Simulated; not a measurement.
Strongest site found for H on several surfaces, against ½ H2(g).

Host crystals: WC-type MoN, a metal or without a clear band gap; tetragonal MoSi2, a metal or without a clear band gap; PdCoO2, a metal or without a clear band gap; TaAs, a metal or without a clear band gap; epsilon TaN, a metal or without a clear band gap; rock-salt ZrC, a metal or without a clear band gap (PBE).

Calculation: PBE (plane waves to 420 eV, PAW).

Counted are starts at which the adsorbate stayed whole and on top. Thin slabs; no dispersion, zero-point or thermal terms; negative values mean binding.

| surface, area an adsorbate | bonded to | E_ads (eV) | shortest bond to the host (Å) |
|---|---|---|---|
| PdCoO2 (0001) (Pd on top), 7 Å² | 3 Pd | -0.49 | 1.81 |
| WC-type MoN (0001) (Mo on top), 29 Å² | 3 Mo | ___ | 1.99 |
| tetragonal MoSi2 (001) (Si on top), 10 Å² | Si | ___ | 1.50 |
| epsilon TaN (0001) (2 Ta on top), 24 Å² | 2 Ta | -1.44 | ___ |
| WC-type MoN (0001) (N on top), 7 Å² | N | -0.95 | 1.02 |
| rock-salt ZrC (100) (C + Zr on top), 44 Å² | C | ___ | 1.13 |
| WC-type MoN (0001) (Mo on top), 7 Å² | 3 Mo | -1.03 | 1.99 |
| TaAs (001) (As on top), 12 Å² | As | 0.24 | 1.53 |
| rock-salt ZrC (100) (C + Zr on top), 11 Å² | C + Zr | -0.25 | 1.14 |

**Question.** What belongs in the gaps?

**Answer.** 
- WC-type MoN (0001) (Mo on top), 29 Å², E_ads (eV): -1.12
- tetragonal MoSi2 (001) (Si on top), 10 Å², E_ads (eV): -0.50
- epsilon TaN (0001) (2 Ta on top), 24 Å², shortest bond to the host (Å): 1.93
- rock-salt ZrC (100) (C + Zr on top), 44 Å², E_ads (eV): -0.56
